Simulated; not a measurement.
A structure of Pd-slab on hBN (a run towards one local minimum of the spacing) (layers strained to one cell) off equilibrium:

```yaml
crystal:
  lattice:
    - [7.52646, 0.00000, 0.00000]
    - [-3.76323, 6.51810, 0.00000]
    - [0.00000, 0.00000, 27.83800]
  atoms:
    - { symbol: B, position: [0.11111, 0.22222, 0.32330] }
    - { symbol: B, position: [0.11111, 0.55556, 0.32330] }
    - { symbol: B, position: [0.11111, 0.88889, 0.32330] }
    - { symbol: B, position: [0.44444, 0.22222, 0.32330] }
    - { symbol: B, position: [0.44444, 0.55556, 0.32330] }
    - { symbol: B, position: [0.44444, 0.88889, 0.32330] }
    - { symbol: B, position: [0.77778, 0.22222, 0.32330] }
    - { symbol: B, position: [0.77778, 0.55556, 0.32330] }
    - { symbol: B, position: [0.77778, 0.88889, 0.32330] }
    - { symbol: N, position: [0.22222, 0.11111, 0.32330] }
    - { symbol: N, position: [0.22222, 0.44444, 0.32330] }
    - { symbol: N, position: [0.22222, 0.77778, 0.32330] }
    - { symbol: N, position: [0.55556, 0.11111, 0.32330] }
    - { symbol: N, position: [0.55556, 0.44444, 0.32330] }
    - { symbol: N, position: [0.55556, 0.77778, 0.32330] }
    - { symbol: N, position: [0.88889, 0.11111, 0.32330] }
    - { symbol: N, position: [0.88889, 0.44444, 0.32330] }
    - { symbol: N, position: [0.88889, 0.77778, 0.32330] }
    - { symbol: Pd, position: [0.33333, 0.66667, 0.43466] }
    - { symbol: Pd, position: [0.19048, 0.95238, 0.43466] }
    - { symbol: Pd, position: [0.47619, 0.38095, 0.43466] }
    - { symbol: Pd, position: [0.76190, 0.80952, 0.43466] }
    - { symbol: Pd, position: [0.61905, 0.09524, 0.43466] }
    - { symbol: Pd, position: [0.90476, 0.52381, 0.43466] }
    - { symbol: Pd, position: [0.04762, 0.23810, 0.43466] }
    - { symbol: Pd, position: [0.09524, 0.47619, 0.51533] }
    - { symbol: Pd, position: [0.95238, 0.76190, 0.51533] }
    - { symbol: Pd, position: [0.23810, 0.19048, 0.51533] }
    - { symbol: Pd, position: [0.52381, 0.61905, 0.51533] }
    - { symbol: Pd, position: [0.38095, 0.90476, 0.51533] }
    - { symbol: Pd, position: [0.66667, 0.33333, 0.51533] }
    - { symbol: Pd, position: [0.80952, 0.04762, 0.51533] }
    - { symbol: Pd, position: [0.14286, 0.71429, 0.59601] }
    - { symbol: Pd, position: [0.00000, 0.00000, 0.59601] }
    - { symbol: Pd, position: [0.28571, 0.42857, 0.59601] }
    - { symbol: Pd, position: [0.57143, 0.85714, 0.59601] }
    - { symbol: Pd, position: [0.42857, 0.14286, 0.59601] }
    - { symbol: Pd, position: [0.71429, 0.57143, 0.59601] }
    - { symbol: Pd, position: [0.85714, 0.28572, 0.59601] }
    - { symbol: Pd, position: [0.33333, 0.66667, 0.67669] }
    - { symbol: Pd, position: [0.19048, 0.95238, 0.67669] }
    - { symbol: Pd, position: [0.47619, 0.38095, 0.67669] }
    - { symbol: Pd, position: [0.76190, 0.80952, 0.67669] }
    - { symbol: Pd, position: [0.61905, 0.09524, 0.67669] }
    - { symbol: Pd, position: [0.90476, 0.52381, 0.67669] }
    - { symbol: Pd, position: [0.04762, 0.23810, 0.67669] }
```

Level of theory: PBE+D3(BJ) (plane waves to 420 eV, PAW). Spin–orbit coupling is left out. Its k-point mesh 5×5×1, Fermi–Dirac width 0.05 eV. A dipole correction is on.

Problem. What forces act on the atoms (eV/Å, in the order given)?

Solution. 
```tsv
atom	Fx	Fy	Fz
B1	-0.002	0.005	0.241
B2	0.041	0.023	0.198
B3	0.005	-0.001	0.241
B4	-0.038	-0.019	0.219
B5	-0.040	0.024	0.198
B6	-0.001	-0.047	0.198
B7	0.035	-0.024	0.219
B8	0.003	0.043	0.219
B9	-0.004	-0.004	0.241
N10	0.025	0.000	-0.191
N11	-0.009	0.016	-0.202
N12	0.019	0.000	-0.202
N13	0.022	0.004	-0.124
N14	-0.007	-0.021	-0.124
N15	-0.010	-0.016	-0.202
N16	-0.013	0.022	-0.191
N17	-0.014	0.017	-0.124
N18	-0.012	-0.022	-0.191
Pd19	0.000	0.000	0.192
Pd20	-0.015	-0.002	0.158
Pd21	-0.003	-0.001	0.134
Pd22	0.006	0.014	0.158
Pd23	0.003	-0.002	0.134
Pd24	0.000	0.003	0.134
Pd25	0.010	-0.012	0.158
Pd26	0.002	0.002	0.214
Pd27	0.010	-0.006	0.203
Pd28	0.000	0.011	0.203
Pd29	-0.003	0.001	0.214
Pd30	0.001	-0.003	0.214
Pd31	0.000	0.000	0.220
Pd32	-0.010	-0.006	0.203
Pd33	-0.001	-0.001	-0.216
Pd34	0.000	0.000	-0.226
Pd35	0.001	-0.001	-0.216
Pd36	0.000	0.002	-0.216
Pd37	0.000	0.000	-0.218
Pd38	0.000	0.000	-0.218
Pd39	0.000	0.000	-0.218
Pd40	0.000	0.000	-0.204
Pd41	0.000	-0.001	-0.205
Pd42	-0.001	-0.001	-0.204
Pd43	-0.001	0.001	-0.205
Pd44	0.001	0.000	-0.204
Pd45	0.000	0.001	-0.204
Pd46	0.001	0.001	-0.205
```
